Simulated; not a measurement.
# A constructed model of the (111) surface of fcc Cu, (√3x√3)R30° layer of C, one a cell, in the hcp hollow (over a Cu atom of the second plane) (bottom of the slab: a bare face, its two planes held)

These are PBE (plane waves to 420 eV, PAW) values and carry that method's errors.

Slab: 19 atoms, 12.1 Å thick at the start; k 10x10x1, smearing 0.1 eV, dipole-corrected; 6 atoms held, the rest relaxed; held to the start's symmetry, so lower structures may exist; no spin, no spin-orbit, no U. In PBE it is, or lies within 0.01 eV a 1x1 cell of, the lowest of the 2 structures of its composition computed so far; larger cells were not tried.

```yaml
work_function_of_the_top_face: 5.39 eV
cost: about 16 core-minutes (a rough figure)
```
